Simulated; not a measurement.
Cubic perovskite RbMnF3 was calculated with LDA (PAW).

Settings: plane-wave cutoff 520 eV, 8×8×8 k mesh, Fermi–Dirac smearing 0.01 eV, spin-polarised start, scalar-relativistic PAW data made under PBE.

A third-order Birch–Murnaghan fit to the energies gives V0 = 14.202 Å³/atom, B0 = 83.1 GPa, B′ = 4.8.

| V (Å³/atom) | P (GPa) |
|---|---|
| 13.343 | ___ |
| 13.627 | 3.79 |
| 13.911 | ___ |
| 14.195 | 0.04 |
| 14.479 | -1.54 |
| 14.763 | -2.94 |
| 15.047 | -4.19 |

Q: Estimate the withheld pressures from this fit; the answers are the runs' own values.

A: 
- 13.343, P (GPa): 6.01
- 13.911, P (GPa): 1.80

The formula P = (3/2) B0 (x^(7/3) − x^(5/3)) [1 + (3/4)(B′ − 4)(x^(2/3) − 1)] with x = V0/V meets the computed pressures within 0.02 GPa when these rounded values are put in.

Measured, for comparison: equilibrium volume per atom 15.24 Å³/atom (room temperature, no zero-point or thermal correction; as tabulated in Dubrovin et al. (2021), arXiv:2110.13026). Computed less measured: equilibrium volume per atom -6.8 %.

Note: the run is ferromagnetic, an order that was assumed, whereas real RbMnF3 orders antiferromagnetically at low temperature; the relaxation could not lower the start's symmetry, so the cell can be a saddle point above a distorted one.

The computed numbers hold no vibrational or temperature effects.
